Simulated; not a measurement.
Base system: KNbO$_{3}$ in the cubic perovskite structure (space group Pm-3m, No. 221; a = 3.996 Å).

Structures relaxed with Kohn–Sham DFT with the r2SCAN functional, run with PAW and 500 eV plane waves, no spin-orbit coupling, earlier PAW set.

Base:

Simulated powder pattern, Mo Kα, λ = 0.71073 Å (kinematic, ideal powder, no thermal factors, no anomalous dispersion; the 8 strongest lines at most, above 2 %, up to 2θ = 40°):

| 2θ (°) | I/Imax (%) | hkl |
|---|---|---|
| 10.20 | 43 | (100) |
| 14.45 | 100 | (110) |
| 20.49 | 45 | (200) |
| 22.94 | 20 | (210) |
| 25.16 | 43 | (211) |
| 29.13 | 28 | (220) |
| 32.66 | 19 | (310) |
| 38.87 | 22 | (321) |

After one change:

Simulated powder pattern, Mo Kα, λ = 0.71073 Å (kinematic, ideal powder, no thermal factors, no anomalous dispersion; the 8 strongest lines at most, above 2 %, up to 2θ = 40°):

```
2θ (°)  I/Imax (%)
------  ----------
10.18          100
13.35           76
14.42           91
17.26           59
20.08           36
20.45           71
22.57           55
26.88           60
```

Task: Which of these changes matches the shifts?
A) x(Se) = 0.333, 10 atoms, Amm2
B) x(Se) = 0.667, 10 atoms, Imma
C) x(Se) = 0.333, 10 atoms, Pmm2
D) x(Se) = 0.167, 10 atoms, P4/mmm

Result: D, x(Se) = 0.167, 10 atoms, P4/mmm. Its volume per atom is 15.18 Å³ against 12.76 Å³, and its space group is P4/mmm (No. 123).

Each cell is one ordered arrangement of few atoms, which overstates ordering effects compared with a random alloy. No phonon test of stability was made. No Hubbard U is applied, and correlation can decide whether such a compound is a metal. All final runs are without spin polarisation. Many cubic perovskites are stable only at high temperature; tilts and polar distortions were not tested. Under x(Se) = 0.167, 10 atoms, P4/mmm, x(Se) = 0.333, 10 atoms, Amm2 and x(Se) = 0.333, 10 atoms, Pmm2 the cell changed shape so far that it is another structure. This is not the structure that KNbO3 has at room temperature and ambient pressure.
